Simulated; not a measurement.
Results of PBEsol (PAW) for pyrite PtAs2.

Numerical settings: plane-wave cutoff 520 eV, 6×6×6 k mesh, scalar-relativistic PAW data made under PBE.

Computed at the level's own relaxed cell.

Hill averages of the elastic tensor: K = 155.6 GPa, G = 92.2 GPa. Volume 17.826 Å³/atom, mean atomic mass 114.976 u.

### Question
Work out the density, the sound velocities of a polycrystal and the elastic Debye temperature at this level.

### Answer
ρ = 1.66054 × 114.976/17.826 = 10.710 g/cm³. v_l = √[(K + 4G/3)/ρ] = 5.100 km/s and v_t = √(G/ρ) = 2.934 km/s. The mean follows from 3/v_m³ = 1/v_l³ + 2/v_t³: v_m = 3.258 km/s. Θ_D = (ħ/k_B) v_m (6π²/V)^(1/3) = 76.38 K Å s/km × 3.258 × 1.4921 Å⁻¹ = 371 K, counting all atoms of the cell.

The program is an electronic-structure code.
